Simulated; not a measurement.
## KF (rock salt type) under epitaxial strain on (001)

In-plane vectors held, the normal and the atoms relaxed at PBE; strains carry about 0.1 % of mesh error. All materials, those that lend the in-plane lattice too, are held in the rock salt type, stable or not (CdS is normally wurtzite or zincblende).

Levels used, each named beside its values: PBE (plane waves to 420 eV, PAW); r2SCAN (plane waves to 500 eV, PAW); PBE with spin-orbit coupling (plane waves to 420 eV, PAW); HSE06 (plane waves to 420 eV, PAW); HSE06 with spin-orbit coupling (plane waves to 420 eV, PAW). Geometries and values that name no level are of the first. Values not marked SOC have no spin–orbit coupling; PBE gaps are too small against experiment. HSE06 ran on meshes of its own (6×6×4, 5×5×4, 4×4×3); its edges and gaps are taken over the mesh and over extra points off it, mostly where PBE has its edges.

```tsv
in-plane lattice of	strain a1 (%)	strain a2 (%)	strain along the normal (%)	PBE gap (eV)	HSE06 gap (eV)	HSE06+SOC gap (eV)
SrO	-4.15	-4.15	+2.25	6.23	8.24	–
MgS	-3.51	-3.51	+1.87	6.19	8.20	–
ScAs	+1.19	+1.19	-0.54	5.86	7.83	–
CdS	+1.39	+1.39	-0.64	5.84	7.82	7.80
MgSe	+1.62	+1.62	-0.73	5.82	7.79	7.78
LiBr	+1.66	+1.66	-0.79	5.82	7.79	7.77
BaO	+2.84	+2.84	-1.29	5.72	7.68	7.67
AgCl	+3.54	+3.54	-1.55	5.66	7.62	–
```
